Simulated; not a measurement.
Consider a 64-atom cell of In(As,Sb) started in the zinc blende structure, site fractions As 0.875, Sb 0.125, short-range order +0.05 among the nearest mixed sites of the first mixed sublattice (0 is random, a negative value favours unlike neighbours), space group P1 at the end. Its start:

```xyz
64
Lattice="12.4920 -0.0001 0.0000 -0.0001 12.4919 0.0001 0.0000 0.0001 12.4920" Properties=species:S:1:pos:R:3 pbc="T T T"
In     6.3688    -0.1234     0.1149
In     9.4854     3.0202     0.1144
In     9.3699    -0.0054     3.1390
In    -0.1092     0.0966     0.1068
In     3.0034     3.2402     0.1214
In     6.1488     6.3589     0.1217
In     9.3692     9.3700     0.0014
In     3.1222    -0.0045     3.1351
In     6.2470     3.1230     3.1327
In     9.3746     6.2467     3.1245
In     6.2490    -0.0149     6.2243
In     9.3853     3.1262     6.2291
In     9.3802    -0.0152     9.3740
In    -0.0054     6.2474     0.0069
In     3.2163     9.2656     0.1137
In    -0.0069     3.1274     3.1335
In     3.1169     6.2488     3.1320
In     6.2525     9.3725     3.1346
In    -0.0142    -0.0062     6.2315
In     3.0146     3.0198     6.1172
In     6.3552     6.3596     6.1234
In     9.3689     9.3798     6.2356
In     3.1160    -0.0174     9.1463
In     6.3615     3.0191     9.2539
In     9.4855     6.3527     9.2576
In    -0.0013     9.3682     3.1284
In    -0.0039     6.2424     6.2347
In     3.1213     9.3684     6.2324
In    -0.0130     3.1303     9.3703
In     3.0036     6.3582     9.4743
In     6.2555     9.3760     9.3699
In    -0.1091     9.2729     9.2607
As     7.8213     1.5518     1.6151
As    10.9600     4.6983     1.5925
As    10.9342     1.5600     4.6776
As     1.5462     1.5687     1.6208
As     4.6763     4.6968     1.6189
As     7.8230     7.8400     1.5960
As    10.9012    10.9164     1.5924
As     4.7019     1.5337     4.6601
As     7.8359     4.6686     4.6580
As    10.9284     7.8085     4.6884
As     7.8948     1.4740     7.7174
As    10.9557     4.6714     7.7774
As    10.9289     1.5607    10.8952
As     1.5460     7.7795     1.5896
As     4.6936    10.9174     1.6171
As     1.5313     4.7008     4.6545
As     4.6684     7.8363     4.6519
As     7.8099    10.9257     4.6796
As     1.4812     1.5853     7.7687
Sb     4.6248     4.7442     7.7426
As     7.8209     7.8566     7.7955
As    10.9078    10.9417     7.7763
Sb     4.6523     1.5271    11.0162
Sb     7.8705     4.7455    10.9912
As    10.9339     7.8100    10.9671
As     1.5592    10.9317     4.6865
As     1.5475     7.8100     7.7586
As     4.7341    10.8794     7.7467
As     1.5049     4.6937    10.9393
As     4.7046     7.8344    10.9192
As     7.8374    10.9031    10.9142
Sb     1.5296    10.8978    10.9578
```

The mixing enthalpy is taken against the end members in the zinc blende type, relaxed in the same cell and mesh.

These are PBE (plane waves to 420 eV, PAW) values and carry that method's errors. Scalar-relativistic, without spin–orbit coupling; with elements this heavy it can move edges by tenths of an eV. Its k-point mesh 2×2×2 shifted by 0.5, 0.5, 0.5, Fermi–Dirac width 0.01 eV.

```
end member  weight  volume per atom (Å³)  PBE gap (eV)
----------  ------  --------------------  ------------
InAs         0.875                 29.65          0.00
InSb         0.125                 36.43          0.00
```

Predict the alloy's volume, bond lengths, mixing enthalpy and gap.

The volume per atom comes out as 30.40 Å³. The As–In bonds (within 1.22 times the sum of covalent radii) comes out as 2.688 Å on average, from 2.654 to 2.709 (112). The In–Sb bonds (within 1.22 times the sum of covalent radii) comes out as 2.817 Å on average, from 2.800 to 2.837 (16) and the mixing enthalpy per site of the mixed sublattice comes out as 16 meV. The departure of the mean lattice parameter from Vegard's line is under 0.15 %, inside the noise of the relaxations and the PBE gap over the mesh and listed points off it is closed or nearly so.
